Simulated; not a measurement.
**By hand: energy of one form of GaP over another**

Consider the energy of one form of GaP over another. The value is E(A) − E(B), in meV per atom.

A: GaP (wurtzite, P6₃mc), 4 atoms in the cell; this is a cell whose start was taken from, or built on, an entry of a structure database, and that this text hasn't matched to a measured one.
```yaml
crystal:
  lattice:
    - [3.88143, 0.00000, 0.00000]
    - [-1.94071, 3.36141, 0.00000]
    - [0.00000, 0.00000, 6.39635]
  atoms:
    - { symbol: Ga, position: [0.66667, 0.33333, 0.49997] }
    - { symbol: Ga, position: [0.33333, 0.66667, 0.99997] }
    - { symbol: P, position: [0.66667, 0.33333, 0.87403] }
    - { symbol: P, position: [0.33333, 0.66667, 0.37403] }
```

B: GaP (zinc blende, F-43m), 2 atoms in the cell. Conventional cell: a = 5.505 Å, b = 5.505 Å, c = 5.505 Å, α = 90.00°, β = 90.00°, γ = 90.00°.

Setting: static, neutral cells (PAW) whose structures rest at the PBE level. The program runs with its default PAW set. Other levels take these structures. The lattices are those relaxed with PBE, so at other levels the solids can be strained, which adds to the spread. A dispersion term (D3(BJ), or D4 for r2SCAN) was computed beside these levels and is taken off wherever the name lacks it. The PAW files were made for PBE and serve at the other functionals too. Space groups of crystals are read within 0.01 Å.

Total energies of the cells in eV, at zero smearing width. They compare only within one column; the weights balance every element.

```
cell                  atoms  weight       r2SCAN   PBE+D3(BJ)
--------------------  -----  ------  -----------  -----------
A: GaP (wurtzite)         4      +1  -9100.91072  -9080.30478
B: GaP (zinc blende)      2      −2  -4550.47506  -4540.17223
```

r2SCAN: (-9100.91072) − 2 × (-4550.47506) = 0.039 eV; dividing by 4 atoms gives 10 meV/atom.

PBE+D3(BJ): (-9080.30478) − 2 × (-4540.17223) = 0.040 eV; dividing by 4 atoms gives 10 meV/atom.

What follows from the r2SCAN value: Against the thermal energy at 300 K, k_BT = 25.9 meV, the difference of 9.9 meV per atom is 0.38 k_BT. To turn the order at 1000 K, where k_BT = 86.2 meV, the higher one would need 0.11 k_B per atom more entropy.
